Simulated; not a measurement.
The parent structure is CdS in the zinc blende structure (space group F-43m, No. 216; a = 5.8243 Å).

The change: Zn takes the place of Cd on all its sites; the structure is relaxed again.

Levels (PAW): PBEsol (420 eV, without spin-orbit coupling); HSE06+SOC (420 eV, noncollinear with spin-orbit coupling).

The geometry is relaxed with PBEsol.

| Quantity | Result |
|---|---|
| PBEsol lowest conduction level above the VBM at special points | Γ 2.09 eV; X 3.17 eV; L 3.24 eV |
| PBEsol valence-band top at Γ | 0.00, 0.00, 0.00 eV |

Question: Predict the lowest conduction level above the VBM at special points and valence-band top at Γ from HSE06+SOC.

Answer: The lowest conduction level above the VBM at special points becomes Γ 3.43 eV; X 4.30 eV; L 4.59 eV (PBEsol: Γ 2.09 eV; X 3.17 eV; L 3.24 eV); the valence-band top at Γ (three highest Kramers pairs, from the VBM) becomes 0.00, 0.00, -0.08 eV (PBEsol: 0.00, 0.00, 0.00 eV). The threefold valence maximum splits by Δso ≈ 0.08 eV.

Single points use the geometry relaxed with PBEsol. Differences between runs with and without spin-orbit coupling are approximate. The levels and masses belong to the bands next to the band gap. No phonon test of stability was made.
